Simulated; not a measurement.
We consider AlB2-type NbB2, described by PBE-D3(BJ) (PAW).

Numerical settings: plane-wave cutoff 500 eV, no spin polarisation, scalar-relativistic PAW data made under PBE.

Computed at the level's own relaxed cell.

**Question.** Estimate the equilibrium volume per atom, lattice parameter a and lattice parameter c that the calculation returns.

**Answer.** 
equilibrium volume per atom: 9.03 Å³/atom
lattice parameter a: 3.084 Å
lattice parameter c: 3.290 Å

Computed values are for the static lattice.

It cost around 27 core-seconds (rough) of CPU time.
